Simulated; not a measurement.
Data:

End structure of the (210) surface of cubic HfO2 (a high-symmetry phase, unstable at 0 K and held by its symmetry) in its 1x1 cell (cut with top plane Hf, bottom plane Hf), relaxed from an ideal cut (the real face may reconstruct), outermost plane spacing 0.57 Å in the ideal cut (one of several cuts of this face), with 1 Hf a cell over the bulk's ratio:

```xyz
31
Lattice="5.0976 0.0000 0.0000 -2.5488 5.6992 0.0000 0.0000 0.0000 27.5000" Properties=species:S:1:pos:R:3 pbc="T T T"
Hf     0.0013     3.8206     8.4562
O      1.3194     5.3360     8.5277
O     -1.3168     5.3366     8.5273
Hf     2.5505     0.9652     9.4362
O     -1.3247     2.7499     9.5641
O      1.3258     2.7502     9.5672
Hf     2.5513     4.6452    10.2225
O      1.2412     0.6023    10.9842
O      3.8610     0.6021    10.9829
Hf     0.0007     2.4045    11.4200
O      1.2983     3.9735    12.0028
O     -1.3006     3.9713    12.0007
Hf     2.5499    -0.0351    12.6674
O      3.8251     1.7334    13.2013
O      1.2687     1.7351    13.2028
Hf     2.5488     3.4195    13.7500
O     -1.2687     5.1040    14.2972
O      1.2724     5.1057    14.2987
Hf    -0.0012     1.1750    14.8325
O      1.3006     2.8678    15.4993
O     -1.2983     2.8656    15.4972
Hf    -0.0007     4.4346    16.0800
O      3.7854     0.5377    16.5171
O      1.3076     0.5376    16.5158
Hf     2.5463     2.1939    17.2775
O     -1.3258     4.0889    17.9328
O      1.3247     4.0892    17.9359
Hf    -0.0017     0.1746    18.0638
O      1.3168     1.5025    18.9727
O      3.7781     1.5031    18.9723
Hf    -0.0013     3.0185    19.0438
```

Set-up: 31 atoms, Hf11O20, 11.4 Å thick at the start; mesh 6x5x1; 0.025 eV smearing; dipole correction on; all atoms relaxed; held to the part of the start's symmetry that mesh and held atoms allow; no spin, no spin-orbit, no U.

Problem. What is the computed gap of the slab on its k-mesh (PBE)?

Solution. 0.47 eV

Problem. Estimate the electron affinity (the ionisation potential less the bulk band gap) that PBE returns for this input.

Solution. 2.80 eV

Problem. Estimate the highest filled level below the top vacuum level that PBE returns for this input.

Solution. 3.66 eV

Problem. Give the ionisation potential (bulk valence edge below the top vacuum level) at the level PBE.

Solution. 6.55 eV
